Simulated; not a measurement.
Start of a relaxation of hcp Y (0 0 1) on tetragonal PbTiO3 (1 0 1) (film strained to the substrate, started from cuts of the bulks and a machine-learned relaxation; slabs Pb5Ti5O15 and Y8, which can lie off the formulas), prepared with a machine-learned potential:

```
CELL_PARAMETERS angstrom
      6.13149     0.00000    -0.07952
      0.00000     3.83896    -0.01354
      0.66384     0.22194    26.88914
ATOMIC_POSITIONS crystal
  Pb 0.78397 0.00266 0.01005
  Ti 0.25116 0.48528 0.07844
  O  0.49510 0.49038 0.12433
  O  0.02232 0.48859 0.12404
  O  0.26857 0.99677 0.05956
  Pb 0.20039 0.98593 0.17180
  Ti 0.73230 0.48748 0.16263
  O  0.13749 0.48347 0.23919
  O  0.61550 0.48386 0.23356
  O  0.80866 0.98603 0.17686
  Pb 0.81774 0.98273 0.27071
  Ti 0.36233 0.48202 0.27938
  O  0.74447 0.48044 0.34771
  O  0.23403 0.48028 0.34748
  O  0.42427 0.98190 0.29101
  Pb 0.43373 0.97827 0.38446
  Ti 0.96164 0.47889 0.38959
  O  0.35323 0.47811 0.46458
  O  0.82917 0.47774 0.45544
  O  0.03213 0.97845 0.40125
  Pb 0.06462 0.97393 0.49200
  Ti 0.58483 0.47803 0.50251
  O  0.88826 0.47831 0.62662
  O  0.48647 0.47839 0.57518
  O  0.64927 0.97841 0.51583
  Y  0.23642 0.48531 0.63434
  Y  0.69289 0.98033 0.59815
  Y  0.76953 0.49159 0.70716
  Y  0.28354 0.98865 0.74314
  Y  0.29575 0.49004 0.85267
  Y  0.79292 0.99803 0.81397
  Y  0.79238 0.50277 0.92166
  Y  0.28672 0.98960 0.97266
```

Calculation: PBE (plane waves to 420 eV, PAW). Scalar-relativistic, without spin–orbit coupling; the runs are not spin-polarised. Its k-point mesh 5×8×1, Fermi–Dirac width 0.05 eV.

Held fixed: cell quantities a, b, gamma; free forces relaxed under 0.04 eV/Å.

### Question
What does it relax into, and how much energy is released?

### Answer
The energy falls by 1.013 eV, and the end has space group P1.

```
CELL_PARAMETERS angstrom
      6.12833    -0.00099    -0.21242
     -0.00072     3.83874    -0.04362
      0.08473     0.01221    27.20464
ATOMIC_POSITIONS crystal
  Pb 0.81473 0.16133 0.02262
  Ti 0.31420 0.45730 0.08346
  O  0.57361 0.44961 0.12391
  O  0.10251 0.45452 0.12808
  O  0.31886 0.93722 0.06270
  Pb 0.27789 0.96041 0.18582
  Ti 0.80311 0.45663 0.16716
  O  0.17520 0.46329 0.23857
  O  0.66384 0.46184 0.22719
  O  0.88163 0.95794 0.17706
  Pb 0.83273 0.96550 0.27323
  Ti 0.37919 0.46714 0.28891
  O  0.69704 0.47075 0.33545
  O  0.21164 0.47162 0.34317
  O  0.44256 0.96687 0.28565
  Pb 0.37382 0.97554 0.39410
  Ti 0.90457 0.47462 0.38324
  O  0.32401 0.48095 0.45827
  O  0.75750 0.47977 0.44086
  O  0.98463 0.97508 0.38731
  Pb 0.03939 0.98622 0.51165
  Ti 0.56651 0.48425 0.49450
  O  0.81761 0.49679 0.63469
  O  0.45987 0.49008 0.56751
  O  0.62878 0.98546 0.51013
  Y  0.16723 0.49396 0.61574
  Y  0.65453 0.99278 0.59365
  Y  0.73741 0.50565 0.70947
  Y  0.25825 0.00385 0.74202
  Y  0.28845 0.50583 0.85518
  Y  0.77812 0.02297 0.81850
  Y  0.79412 0.56736 0.92706
  Y  0.30827 0.97952 0.98110
```
